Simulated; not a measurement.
SrHfN₂ (R-3m, No. 166; start mp-9383), treated with PBE0 form with 35 % exact exchange (plane waves, PAW).

Settings: plane-wave cutoff 460 eV, 8×8×8 k mesh, Fermi–Dirac smearing 0.01 eV, scalar-relativistic PAW data made under PBE.

Cell (relaxed with PBEsol):

```yaml
crystal:
  lattice:
    - [1.65982, 0.95830, 5.86088]
    - [-1.65982, 0.95830, 5.86088]
    - [0.00000, -1.91660, 5.86088]
  atoms:
    - { symbol: Sr, position: [0.00000, 0.00000, 0.00000] }
    - { symbol: Hf, position: [0.50000, 0.50000, 0.50000] }
    - { symbol: N, position: [0.23313, 0.23313, 0.23313] }
    - { symbol: N, position: [0.76687, 0.76687, 0.76687] }
```

Task: Predict the band gap, smallest direct gap on the k points sampled and direct gap at Γ.

Result: 
* **band gap**: 2.50 eV (on the SCF k mesh)
* **smallest direct gap on the k points sampled**: 3.19 eV
* **direct gap at Γ**: 5.01 eV

Note: cell and atoms aren't relaxed at this level (pressure 2.1 GPa).

Spin–orbit coupling is not included.

A start named mp-… is a Materials Project structure, which can be a computed phase never made.

The program is a first-principles code.
